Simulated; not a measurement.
**TlBr, response to strain**

Consider TlBr in the CsCl type structure (space group Pm-3m, No. 221; a = 3.8395 Å). Axes: x, y, z lie along the cube axes.

Strains are applied to the cell and any free atomic positions relax; under biaxial strain the out-of-plane vector relaxes too.

Level of theory: LDA (plane waves to 420 eV, PAW, scalar-relativistic without spin-orbit coupling).

```csv
"biaxial strain, plane normal [001], relaxed out of plane (%)",band gap (eV)
0,1.37
0.5,?
1,1.29
1.5,1.26
2,1.24
2.5,1.21
3,1.19
```

Fit E_g = E₀ + Dε (ε in %) to the rows shown and predict the withheld row.

Least squares on the printed values gives E₀ = 1.36 eV, D = -59.1 meV per % of strain (largest residual 0.01 eV); this predicts 1.33 eV, and the run gives 1.33 eV, in agreement.

With Tl present, leaving out spin-orbit coupling can change the band edges. No phonon test of stability was made.

The program is a code for electronic structure.
